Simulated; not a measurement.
## W2C: element substitutions

The reference is W$_{2}$C (space group P-3m1, No. 164; a = 3.0347 Å, c = 4.6563 Å).

Each row replaces one element on all its sites; cell and atoms are relaxed.

Calculations: plane-wave PAW DFT at the PBE-D3(BJ) level (unnamed code 420 eV), no spin-orbit coupling.

```json
[
 {"variant": "base", "c/a ratio": "1.534", "shortest interatomic distance": "4.001 bohr"},
 {"variant": "C → Mo", "c/a ratio": "2.118", "shortest interatomic distance": "5.111 bohr"},
 {"variant": "C → S", "c/a ratio": "2.118", "shortest interatomic distance": "4.752 bohr"},
 {"variant": "C → Pb", "c/a ratio": "2.177", "shortest interatomic distance": "4.739 bohr"}
]
```

Whether these cells are dynamically stable was not tested. As relaxed here, MoW2, W2S and PbW2 are hypothetical phases, not in the database extracts checked. All final runs are without spin polarisation. MoW2, W2S and PbW2 changed shape or symmetry markedly on relaxing and may have left the parent's structure type. W2S has a high density of states at the Fermi level and may be magnetic at this level. The D3 term's C6 switches between coordination references near this geometry, which can add small steps to energies.
